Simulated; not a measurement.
**Point defect Sn on the S site (Sn_S) in monolayer 1T SnS2**

All values below come from PBE, PAW (plane waves to 420 eV). A supercell of 48 sites (4×4×1 repeats of a cell of 3 atoms) was used; the energies come from a 3×3×1 Γ-centred sampling of its zone. Site at the start: the S site. A cell of this size leaves errors of a few tenths of an eV. Spin–orbit coupling is left out. Each state is the lowest found from its start.

Formation energies E_f are those of the neutral cell. Chemical conditions: S-rich (Δμ(S) = 0.00 eV, Δμ(Sn) = -1.21 eV; only phases computed here count, gases as isolated molecules at 0 K); Sn-richest allowed (Δμ(S) = -0.24 eV, Δμ(Sn) = -0.72 eV, bounded by orthorhombic SnS; only phases computed here count, gases as isolated molecules at 0 K). Reference phases: S: S8 molecule in a box, Sn: beta tin.

In the state without spin polarisation the added Sn left the S site on relaxation, so the name describes its start; in the 2 μB state it stayed near that site. The 1.14 eV between the two therefore comes from a change of structure as well as of spin, and isn't a spin splitting at one geometry.

```csv
charge,moment (μB),point group,largest move off a lattice site (Å),"E_f, S-rich (eV)","E_f, Sn-richest allowed (eV)",above the lowest spin state (eV)
0,not spin-polarised,C1,1.89,2.51,1.78,0.00
0,2.0,–,0.60,3.65,2.92,1.14
```

Point groups are those of the whole cell at tolerances of 0.03 and 0.1 Å ("near" where only the looser one holds); none is given for the 2 μB state, whose relaxation had not fully settled, so its energies may still fall somewhat.

All states together cost very roughly 7 core-hours.
